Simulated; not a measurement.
The reference is Te (space group P3_121, No. 152; made of chains).

```
Te
1.0
    4.31692     0.00000     0.00000
   -2.15846     3.73856     0.00000
    0.00000     0.00000     5.95543
Te
3
Direct
  0.28416   0.00000   0.33333
  0.00000   0.28416   0.66667
  0.71584   0.71584   0.00000
```

Method: PBEsol (plane waves to 420 eV, PAW, no SOC), earlier PAW set.

For the base:

```
Quantity           Result
---------------  --------
Band gap         0.008 eV
Volume per atom  32.04 Å³
```

Now apply this change: a hydrostatic pressure of 2.1 GPa.

Problem. What does the calculation give for the band gap and volume per atom after the change?

Solution. The band gap, already all but closed at 0.008 eV, goes to zero; the volume per atom falls by 1.65 Å³, from 32.04 Å³ to 30.39 Å³.

Spin-orbit coupling, missing from the scalar runs, can matter with Te. Load acts through the strain it causes; cell and atoms are relaxed under it. Stability against distortions was not tested. No dispersion term is included in the PBEsol runs. Real Te is a semiconductor at ambient pressure; the nearly closed gap of the base is PBEsol's underestimate.

The program is a first-principles code.
